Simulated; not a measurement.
# ceria (1 1 1) on silicon (1 1 1) (film strained to the substrate, faces as cut)

A periodic stack without vacuum, ceria (1 1 1) on silicon (1 1 1) (film strained to the substrate, faces as cut): substrate slab Si10, film Ce4O8, surface cells [[0, -1], [1, -1]] and [[0, -1], [1, -1]], film strained by +0.1 and +0.1 %, faces Si/Si and O/O as cut (like faces can put a slab off its formula).

The start was prepared with a machine-learned potential, and the result is one local minimum, with the in-plane cell held and forces under 0.04 eV/Å; the three outermost silicon planes at each interface have left the diamond structure. The relaxation was run without spin polarisation, so the geometry belongs to a non-magnetic state that isn't the lowest.

Level of theory: PBE (plane waves to 420 eV, PAW). Scalar-relativistic, without spin–orbit coupling; PBE gaps are too small against experiment; cerium has no Hubbard term. Its k-point mesh 7×7×1, Fermi–Dirac width 0.05 eV.

| Property | Value |
|---|---|
| interface area | 13.0 Å² |
| period | 28.66 Å |
| gaps between the outermost planes at the two interfaces | 1.68 and 1.68 Å |
| Ce–Si contacts across the interfaces within 1.22 times the sum of covalent radii | 6, mean 3.70 Å |
| O–Si contacts across the interfaces within 1.22 times the sum of covalent radii | 2, mean 1.68 Å |
| spin-polarised check at this geometry | keeps a moment, energy -0.11 eV |

```
CELL_PARAMETERS angstrom
      3.86828     0.00042    -0.01981
      1.93432     3.35006    -0.00946
     -1.75448    -1.10545    28.66756
ATOMIC_POSITIONS crystal
  Si 0.68257 0.29610 0.05053
  Si 0.03095 0.64234 0.09287
  Si 0.37761 0.98820 0.13193
  Si 0.40759 0.01395 0.21471
  Si 0.75001 0.35631 0.24224
  Si 0.77733 0.38417 0.32501
  Si 0.11970 0.72662 0.35254
  Si 0.14651 0.75629 0.43531
  Si 0.49252 0.10299 0.47435
  Si 0.83912 0.45177 0.51672
  Ce 0.20464 0.82280 0.61950
  Ce 0.57367 0.19291 0.72903
  Ce 0.94296 0.56242 0.83821
  Ce 0.31273 0.93149 0.94774
  O  0.85702 0.47411 0.57517
  O  0.54440 0.16269 0.63929
  O  0.22993 0.84897 0.69720
  O  0.91572 0.53511 0.75563
  O  0.60083 0.22035 0.81161
  O  0.28680 0.90622 0.87004
  O  0.97286 0.59173 0.92796
  O  0.66111 0.27902 0.99208
```
